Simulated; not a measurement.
The parent structure is Rh in the fcc (Cu type) structure (space group Fm-3m, No. 225; a = 3.830 Å). Axes: x, y, z lie along the cube axes.

The values are results of an electronic-structure code, PBE, PAW, cutoff 420 eV, spin-orbit coupling left out, not measurements.

Strains are applied to the cell and any free atomic positions relax; under biaxial strain the out-of-plane vector relaxes too.

One change was made to it. Results:

```csv
quantity,base,after
"pressure (mean of the normal stresses, compression positive)",0.0 GPa,0.1 GPa
energy relative to the base (free energy F),0 meV/atom,+2.4 meV/atom
```

### Question
What was done to the base?
A. biaxial strain −2.06 %, plane normal [001], relaxed out of plane
B. tensor shear ε_xy = +0.86 %
C. tensor shear ε_xz = +2.00 %
D. tensor shear ε_yz = +0.36 %

### Answer
B, tensor shear ε_xy = +0.86 %. For comparison, the energy relative to the base in the other runs: tensor shear ε_yz = +0.36 % gives +0.4 meV/atom; biaxial strain −2.06 %, plane normal [001], relaxed out of plane gives +18 meV/atom; tensor shear ε_xz = +2.00 % gives +13 meV/atom.

Without a gap, meshes like the base's 21×21×21 leave anisotropic stresses uncertain by several tenths of a GPa, and small strain energies with them. Whether these cells are dynamically stable was not tested. The final runs are not spin-polarised.
